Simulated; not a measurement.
PbTe (model structure, within 0.1 Å of P6₃/mmc, No. 194, 8 atoms in the cell; NiAs-type, not the rock-salt ground state): properties by level of theory

```csv
level (code),equilibrium volume per atom (Å³/atom),enthalpy of formation (eV/atom)
PBE,36.00,-0.372
PBEsol,33.93,-0.325
PBE-D3(BJ),34.33,-0.337
```

Caveats: a distance lies near a switch of the dispersion term, which can move the cell (PBE-D3(BJ)). The program's density-functional and Hartree–Fock values are scalar-relativistic unless marked +SOC, with PAW data made under PBE.

The computed numbers hold no vibrational or temperature effects.

A model structure was made by putting elements into a prototype or built by hand; it need not be a known phase, and can be a saddle point held by its symmetry.

The program is a quantum-chemistry and plane-wave code.
